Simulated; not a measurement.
```
CELL_PARAMETERS angstrom
      3.88835     0.00000     0.00000
     -1.94417     3.36741     0.00000
      0.00000     0.00000    47.79114
ATOMIC_POSITIONS crystal
  Ga 0.00000 0.00000 0.99999
  P  0.00000 0.00000 0.05012
  Ga 0.66667 0.33333 0.06681
  P  0.66667 0.33333 0.11665
  Ga 0.33333 0.66667 0.13331
  P  0.33333 0.66667 0.18316
  Ga 0.00000 0.00000 0.19993
  P  0.00000 0.00000 0.25006
  Ga 0.33333 0.66667 0.26674
  P  0.33333 0.66667 0.31656
  Ga 0.66667 0.33333 0.33332
  P  0.66667 0.33333 0.38345
  Ga 0.33333 0.66667 0.40014
  P  0.33333 0.66667 0.44999
  Ga 0.00000 0.00000 0.46664
  P  0.00000 0.00000 0.51649
  Ga 0.66667 0.33333 0.53327
  P  0.66667 0.33333 0.58339
  Ga 0.00000 0.00000 0.60008
  P  0.00000 0.00000 0.64990
  Ga 0.33333 0.66667 0.66666
  P  0.33333 0.66667 0.71678
  Ga 0.00000 0.00000 0.73348
  P  0.00000 0.00000 0.78332
  Ga 0.66667 0.33333 0.79997
  P  0.66667 0.33333 0.84983
  Ga 0.33333 0.66667 0.86660
  P  0.33333 0.66667 0.91673
  Ga 0.66667 0.33333 0.93341
  P  0.66667 0.33333 0.98323
```

All values below come from PBE (plane waves to 420 eV, PAW). No spin–orbit coupling; PBE gaps are too small against experiment. Its k-point mesh 9×9×1, Fermi–Dirac width 0.01 eV.

Task: Which polytype is this, and how does it compare with the cubic form?

Result: GaP 15R (hcchc), stacking ACBABCBACABACBC, hexagonality 40 %, space group R3m (a stacking that need not occur in nature); +3.3 meV/atom against 3C, layer spacing over a = 0.8194 (ideal 0.8165).
